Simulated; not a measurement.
Related cells compared by their band gap.

Cell A: BP (zinc blende, F-43m), 2 atoms in the cell, k-point mesh 14×14×14 on the run's own vectors.
```
BP
1.0
    0.00000     2.26826     2.26826
    2.26826     0.00000     2.26826
    2.26826     2.26826     0.00000
B P
1 1
Direct
  0.00000   0.00000   0.00000
  0.75000   0.75000   0.75000
```

Cell B: BP (wurtzite, P6₃mc), 4 atoms in the cell; this is a cell from a database of computed structures that this text hasn't matched to a measured one, k-point mesh 12×12×6 on the run's own vectors.
```
BP
1.0
    3.19081     0.00000     0.00000
   -1.59540     2.76332     0.00000
    0.00000     0.00000     5.29565
B P
2 2
Direct
  0.66667   0.33333   0.50043
  0.33333   0.66667   0.00043
  0.66667   0.33333   0.87457
  0.33333   0.66667   0.37457
```

Cell C: BP (rock salt, Fm-3m), 2 atoms in the cell; this is a structure built by hand that this text hasn't matched to a measured one, k-point mesh 14×14×14 on the run's own vectors.
```
BP
1.0
    0.00000     2.16003     2.16003
    2.16003     0.00000     2.16003
    2.16003     2.16003     0.00000
B P
1 1
Direct
  0.00000   0.00000   0.00000
  0.50000   0.50000   0.50000
```

All numbers come from an electronic-structure code, plane waves with PAW, the program's default PAW set, cutoff 500 eV. The structures are at rest with r2SCAN. Neutral cells; Fermi-Dirac smearing of at most 0.05 eV in the solids, energies taken to zero width. A dispersion term ran beside these levels; it doesn't touch the electrons. Gaps are highest filled to lowest empty Kohn-Sham level on the run's k-point mesh, states of defects and surfaces included; edges off the mesh make the true gap smaller, and under 0.08 eV counts as none.

Q: Give the band gap (eV) at the level r2SCAN, cell by cell.

A: 
```json
[
 {"system": "A", "r2SCAN": "1.41 (indirect)"},
 {"system": "B", "r2SCAN": "1.19 (indirect)"},
 {"system": "C", "r2SCAN": "none"}
]
```

With r2SCAN the value is lowest for C and highest for A.
